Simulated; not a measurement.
Structure of liquid or glassy (it is in mid-quench) B12Te40 (periodic cell): The frame is taken from the quench, at a set temperature of 942 K (mean kinetic temperature of the ramp that ends there 986 K), run with the CHGNet potential and a short-range wall. The volume is set by the preparation, not predicted. It is a model cell: composition and starting density were chosen by hand, and all elements were melted together. Levels lie close to the Fermi energy in this frame, and no moments were tried. The stretch lasted under a few ps.

```yaml
crystal:
  lattice:
    - [11.40521, 0.00000, 0.00000]
    - [0.00000, 11.40521, 0.00000]
    - [0.00000, 0.00000, 11.40521]
  atoms:
    - { symbol: B, position: [0.55451, 0.29733, 0.16397] }
    - { symbol: B, position: [0.19268, 0.71319, 0.11323] }
    - { symbol: B, position: [0.06009, 0.66074, 0.11335] }
    - { symbol: B, position: [0.66325, 0.51357, 0.68081] }
    - { symbol: B, position: [0.95994, 0.87137, 0.63429] }
    - { symbol: B, position: [0.43672, 0.20501, 0.16483] }
    - { symbol: B, position: [0.21490, 0.88862, 0.72601] }
    - { symbol: B, position: [0.76466, 0.40868, 0.69258] }
    - { symbol: B, position: [0.68439, 0.25320, 0.14269] }
    - { symbol: B, position: [0.10748, 0.88182, 0.62429] }
    - { symbol: B, position: [0.37793, 0.91185, 0.70339] }
    - { symbol: B, position: [0.50521, 0.99612, 0.64881] }
    - { symbol: Te, position: [0.69870, 0.86110, 0.98457] }
    - { symbol: Te, position: [0.59850, 0.67262, 0.27068] }
    - { symbol: Te, position: [0.65103, 0.88351, 0.36960] }
    - { symbol: Te, position: [0.81611, 0.32299, 0.51988] }
    - { symbol: Te, position: [0.44260, 0.84442, 0.54090] }
    - { symbol: Te, position: [0.95761, 0.60557, 0.95626] }
    - { symbol: Te, position: [0.17258, 0.71574, 0.73260] }
    - { symbol: Te, position: [0.97540, 0.66736, 0.28147] }
    - { symbol: Te, position: [0.88598, 0.71002, 0.52537] }
    - { symbol: Te, position: [0.47652, 0.45121, 0.69844] }
    - { symbol: Te, position: [0.70789, 0.58581, 0.99731] }
    - { symbol: Te, position: [0.68175, 0.57299, 0.49165] }
    - { symbol: Te, position: [0.18944, 0.47268, 0.61478] }
    - { symbol: Te, position: [0.40728, 0.18758, 0.65391] }
    - { symbol: Te, position: [0.43553, 0.00861, 0.17876] }
    - { symbol: Te, position: [0.95314, 0.43196, 0.73520] }
    - { symbol: Te, position: [0.57968, 0.65049, 0.78116] }
    - { symbol: Te, position: [0.92470, 0.89843, 0.82945] }
    - { symbol: Te, position: [0.47478, 0.08188, 0.43745] }
    - { symbol: Te, position: [0.37851, 0.93637, 0.89196] }
    - { symbol: Te, position: [0.17217, 0.93799, 0.46522] }
    - { symbol: Te, position: [0.08535, 0.46586, 0.15495] }
    - { symbol: Te, position: [0.83128, 0.35335, 0.15577] }
    - { symbol: Te, position: [0.09985, 0.30035, 0.47853] }
    - { symbol: Te, position: [0.14249, 0.08797, 0.75390] }
    - { symbol: Te, position: [0.29030, 0.70439, 0.26698] }
    - { symbol: Te, position: [0.02839, 0.09466, 0.22304] }
    - { symbol: Te, position: [0.24112, 0.44995, 0.88890] }
    - { symbol: Te, position: [0.74255, 0.11377, 0.99695] }
    - { symbol: Te, position: [0.50084, 0.43878, 0.26768] }
    - { symbol: Te, position: [0.89550, 0.90252, 0.18094] }
    - { symbol: Te, position: [0.27864, 0.22161, 0.26488] }
    - { symbol: Te, position: [0.68526, 0.02247, 0.68487] }
    - { symbol: Te, position: [0.45161, 0.31266, 0.98433] }
    - { symbol: Te, position: [0.72856, 0.30313, 0.84487] }
    - { symbol: Te, position: [0.94768, 0.03886, 0.51968] }
    - { symbol: Te, position: [0.18411, 0.89511, 0.04790] }
    - { symbol: Te, position: [0.34797, 0.64388, 0.01128] }
    - { symbol: Te, position: [0.05684, 0.18861, 0.98224] }
    - { symbol: Te, position: [0.71711, 0.15926, 0.29531] }
```

Calculation: PBE, scalar-relativistic without spin-orbit coupling, PAW (unnamed code default set, large-core Te) (plane waves to 420 eV). Sampling: one k-point at (1/4, 1/4, 1/4); Fermi-Dirac width 0.1 eV; no spin polarisation. One k-point is coarse where levels lie close to the Fermi energy, as here: forces can move by some tenths of an eV/Å on a denser mesh.

### Question
What static pressure (without the ions' kinetic part) does the frame have on this sampling and cutoff?

### Answer
4.30 GPa

### Question
What forces act on the atoms?

### Answer

```json
[
 {"atom": "B1", "Fx": "-1.24", "Fy": "-0.92", "Fz": "-0.67"},
 {"atom": "B2", "Fx": "-0.22", "Fy": "0.63", "Fz": "-1.89"},
 {"atom": "B3", "Fx": "0.23", "Fy": "-0.69", "Fz": "-0.91"},
 {"atom": "B4", "Fx": "0.13", "Fy": "-0.88", "Fz": "-0.49"},
 {"atom": "B5", "Fx": "-0.31", "Fy": "-0.01", "Fz": "0.18"},
 {"atom": "B6", "Fx": "0.78", "Fy": "0.04", "Fz": "-1.02"},
 {"atom": "B7", "Fx": "3.18", "Fy": "3.12", "Fz": "-0.33"},
 {"atom": "B8", "Fx": "-0.11", "Fy": "0.57", "Fz": "-1.15"},
 {"atom": "B9", "Fx": "-1.01", "Fy": "-1.23", "Fz": "-2.24"},
 {"atom": "B10", "Fx": "-1.30", "Fy": "-1.38", "Fz": "1.21"},
 {"atom": "B11", "Fx": "-1.45", "Fy": "0.57", "Fz": "0.74"},
 {"atom": "B12", "Fx": "-1.54", "Fy": "0.39", "Fz": "0.96"},
 {"atom": "Te13", "Fx": "-0.72", "Fy": "-0.47", "Fz": "-0.12"},
 {"atom": "Te14", "Fx": "-0.25", "Fy": "-0.12", "Fz": "-1.19"},
 {"atom": "Te15", "Fx": "1.04", "Fy": "1.17", "Fz": "0.19"},
 {"atom": "Te16", "Fx": "-0.02", "Fy": "-0.07", "Fz": "-0.16"},
 {"atom": "Te17", "Fx": "-0.20", "Fy": "-2.13", "Fz": "-0.34"},
 {"atom": "Te18", "Fx": "0.33", "Fy": "0.48", "Fz": "-0.44"},
 {"atom": "Te19", "Fx": "-0.71", "Fy": "-2.16", "Fz": "0.88"},
 {"atom": "Te20", "Fx": "-0.61", "Fy": "0.00", "Fz": "0.37"},
 {"atom": "Te21", "Fx": "0.70", "Fy": "0.79", "Fz": "1.09"},
 {"atom": "Te22", "Fx": "-0.58", "Fy": "-0.60", "Fz": "-0.36"},
 {"atom": "Te23", "Fx": "0.01", "Fy": "-0.19", "Fz": "0.47"},
 {"atom": "Te24", "Fx": "0.07", "Fy": "-0.39", "Fz": "-0.21"},
 {"atom": "Te25", "Fx": "0.37", "Fy": "-0.10", "Fz": "-0.66"},
 {"atom": "Te26", "Fx": "-0.13", "Fy": "-0.50", "Fz": "0.01"},
 {"atom": "Te27", "Fx": "0.16", "Fy": "0.04", "Fz": "-0.39"},
 {"atom": "Te28", "Fx": "0.41", "Fy": "-0.37", "Fz": "0.36"},
 {"atom": "Te29", "Fx": "-0.08", "Fy": "1.58", "Fz": "0.68"},
 {"atom": "Te30", "Fx": "-0.15", "Fy": "-0.12", "Fz": "-0.17"},
 {"atom": "Te31", "Fx": "0.08", "Fy": "1.09", "Fz": "-0.92"},
 {"atom": "Te32", "Fx": "1.17", "Fy": "0.11", "Fz": "0.67"},
 {"atom": "Te33", "Fx": "0.84", "Fy": "0.54", "Fz": "-2.64"},
 {"atom": "Te34", "Fx": "0.87", "Fy": "-0.67", "Fz": "0.13"},
 {"atom": "Te35", "Fx": "2.03", "Fy": "1.76", "Fz": "0.30"},
 {"atom": "Te36", "Fx": "0.22", "Fy": "-0.23", "Fz": "-0.56"},
 {"atom": "Te37", "Fx": "-0.40", "Fy": "-0.27", "Fz": "0.94"},
 {"atom": "Te38", "Fx": "1.10", "Fy": "-0.20", "Fz": "2.04"},
 {"atom": "Te39", "Fx": "0.42", "Fy": "0.89", "Fz": "0.18"},
 {"atom": "Te40", "Fx": "-0.12", "Fy": "0.02", "Fz": "0.59"},
 {"atom": "Te41", "Fx": "0.10", "Fy": "-0.67", "Fz": "0.67"},
 {"atom": "Te42", "Fx": "-0.82", "Fy": "0.90", "Fz": "1.52"},
 {"atom": "Te43", "Fx": "-0.28", "Fy": "-0.76", "Fz": "-0.14"},
 {"atom": "Te44", "Fx": "-1.00", "Fy": "0.59", "Fz": "0.56"},
 {"atom": "Te45", "Fx": "0.68", "Fy": "0.17", "Fz": "0.16"},
 {"atom": "Te46", "Fx": "-0.08", "Fy": "-0.60", "Fz": "-0.20"},
 {"atom": "Te47", "Fx": "-0.58", "Fy": "0.58", "Fz": "0.51"},
 {"atom": "Te48", "Fx": "-0.67", "Fy": "0.12", "Fz": "-0.07"},
 {"atom": "Te49", "Fx": "-0.82", "Fy": "1.10", "Fz": "-0.16"},
 {"atom": "Te50", "Fx": "0.10", "Fy": "-0.29", "Fz": "-0.13"},
 {"atom": "Te51", "Fx": "0.19", "Fy": "0.04", "Fz": "-0.33"},
 {"atom": "Te52", "Fx": "0.19", "Fy": "-1.28", "Fz": "2.47"}
]
```
(forces in eV/Å)
